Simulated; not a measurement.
# A computed series for GaSb: response to strain

Consider GaSb in the zinc blende structure (space group F-43m, No. 216).

```
GaSb
1.0
    0.00000     3.10671     3.10671
    3.10671     0.00000     3.10671
    3.10671     3.10671     0.00000
Ga Sb
1 1
Direct
  0.00000   0.00000   0.00000
  0.25000   0.25000   0.25000
```

Cartesian axes are those of the cell as printed.

Strains are applied to the cell and any free atomic positions relax; under biaxial strain the out-of-plane vector relaxes too.

Calculations: PBE, PAW, 420 eV (without spin-orbit coupling).

Notes on the quantities. energy relative to the base: free energy F; pressure: mean of the normal stresses, compression positive.

| case | energy relative to the base | pressure | shortest interatomic distance |
|---|---|---|---|
| base | 0 meV/atom | 0.0 GPa | 2.690 Å |
| biaxial strain −2.50 %, plane normal [111], relaxed out of plane | +13 meV/atom | 2.0 GPa | 2.648 Å |
| biaxial strain −1.67 %, plane normal [111], relaxed out of plane | +5.8 meV/atom | 1.3 GPa | 2.661 Å |
| biaxial strain −1.25 %, plane normal [111], relaxed out of plane | +3.2 meV/atom | 0.9 GPa | 2.669 Å |
| biaxial strain −0.42 %, plane normal [111], relaxed out of plane | +0.4 meV/atom | 0.3 GPa | 2.683 Å |
| biaxial strain +0.83 %, plane normal [111], relaxed out of plane | +1.3 meV/atom | -0.6 GPa | 2.692 Å |
| biaxial strain +1.25 %, plane normal [111], relaxed out of plane | +2.9 meV/atom | -0.8 GPa | 2.693 Å |
| biaxial strain +1.67 %, plane normal [111], relaxed out of plane | +5.2 meV/atom | -1.1 GPa | 2.694 Å |
| biaxial strain +2.08 %, plane normal [111], relaxed out of plane | +7.9 meV/atom | -1.3 GPa | 2.695 Å |
| biaxial strain +2.50 %, plane normal [111], relaxed out of plane | +11 meV/atom | -1.5 GPa | 2.696 Å |

Stability against distortions was not tested. All final runs are without spin polarisation.
